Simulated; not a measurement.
For MgO (P3m1, No. 156, 12 atoms in the cell; start mp-775808; a measured phase of this formula has another space group), PBEsol (PAW) gives:

```
Property               Result
---------------  ------------
cohesive energy  5.19 eV/atom
band gap              3.43 eV
```

### Question
What does r²SCAN+rVV10 (plane waves, PAW) give for the same quantities?

### Answer

- cohesive energy: 5.21 eV/atom (stays essentially unchanged)
- band gap: 4.25 eV (rises by 0.82 eV)

Changes are worked out from the printed values.

Unless a cell is named, each level is at its own relaxed cell (PBEsol 11.93, r²SCAN+rVV10 11.78 Å³/atom).

Density-functional gaps are differences of (generalised) Kohn–Sham levels.

Caveats: the relaxation could not lower the start's symmetry, so the cell can be a saddle point above a distorted one (PBEsol, r²SCAN+rVV10). The program's density-functional and Hartree–Fock values are scalar-relativistic unless marked +SOC, with PAW data made under PBE.

A start named mp-… is a Materials Project structure, which need not be a measured phase.
